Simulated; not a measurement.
A working input for a (101) slab of TaSi2 (cut from a parent of space group no. 180; 18 atoms in the cell) (DFT, PBE, plane waves, PAW files):

Input:
```yaml
# TaSi2
crystal:
  lattice:
    - [4.67421100, 0.00000000, 0.00000000]
    - [2.33710600, 7.56620800, 0.00000000]
    - [0.00000000, 0.00000000, 16.48080000]
  atoms:
    - { symbol: Ta, position: [0.06486300, 0.94905500, 0.44792700] }
    - { symbol: Ta, position: [0.62434400, 0.33009400, 0.41264400] }
    - { symbol: Ta, position: [0.00538300, 0.56801600, 0.48321100] }
    - { symbol: Ta, position: [0.70798000, 0.66282100, 0.65962800] }
    - { symbol: Ta, position: [0.26746100, 0.04386000, 0.62434500] }
    - { symbol: Ta, position: [0.64850000, 0.28178200, 0.69491200] }
    - { symbol: Si, position: [0.18527900, 0.23237800, 0.48491600] }
    - { symbol: Si, position: [0.46860200, 0.66573200, 0.41093900] }
    - { symbol: Si, position: [0.96714700, 0.14448700, 0.30338300] }
    - { symbol: Si, position: [0.06340800, 0.42781000, 0.34037200] }
    - { symbol: Si, position: [0.89904600, 0.75653400, 0.34378200] }
    - { symbol: Si, position: [0.51946200, 0.03985700, 0.38077000] }
    - { symbol: Si, position: [0.82839600, 0.94614400, 0.69661700] }
    - { symbol: Si, position: [0.11171900, 0.37949800, 0.62264000] }
    - { symbol: Si, position: [0.61026400, 0.85825300, 0.51509000] }
    - { symbol: Si, position: [0.70652500, 0.14157600, 0.55207300] }
    - { symbol: Si, position: [0.54216300, 0.47030000, 0.55548300] }
    - { symbol: Si, position: [0.16257900, 0.75362300, 0.59247100] }
kpoints:
  mp_grid:
    grid: [5, 3, 1]
hamiltonian:
  xc: pbe
  pseudopotentials:
    paw: { folder: ./paw }
    kind: paw
scf:
  occupations:
    method: gaussian
    width: 0.272
output:
  forces: true
  eigenvalues: true
  stress: true
```

The run converged in 12 iterations: free energy E − TS (on the zero of these files) -67226.0119 eV; Fermi level (on the code's own zero) 4.23 eV; pressure averaged over the cell with its vacuum 1.99 GPa; largest force (vector length) 1.737 eV/Å. Each of these slips is then made, one at a time:

(1)
```diff
-    - [0.00000000, 0.00000000, 16.48080000]
+    - [7.01131700, 7.56620800, 0.00000000]
```

(2)
```diff
+  convergence:
+    dr2_threshold: 1.0e-01 eV
```

### Question
What happens in each case?

### Answer

(1) Linearly dependent lattice vectors. The program stopped before any SCF iteration, with the message: Error: invalid value for `crystal.lattice`: the lattice is degenerate (Ω = 0 Å³): its volume is under 1e-10 Å³.

(2) A convergence threshold that is too loose. The run converged in 5 iterations without an error; against the sound input the free energy goes up by 1.1 meV/atom and the largest force goes from 1.737 to 1.782 eV/Å.

The starting cell comes from a database of computed structures (which also holds hypothetical and non-ambient phases and stackings), without a prior relaxation at this level. The slab is cut from that crystal, and its faces are unrelaxed. Its lattice was rescaled in the plane by a random factor within 2.5 % of one. Spin polarisation is off. The two faces of this cut differ, and no dipole correction was used. In the base run, forces exceed 1 eV/Å.

Left out of this page: 3 runs of the series outside the window shown, repeating another row's setting, or not comparable; 1 run of the series stopped by limits of time or memory.
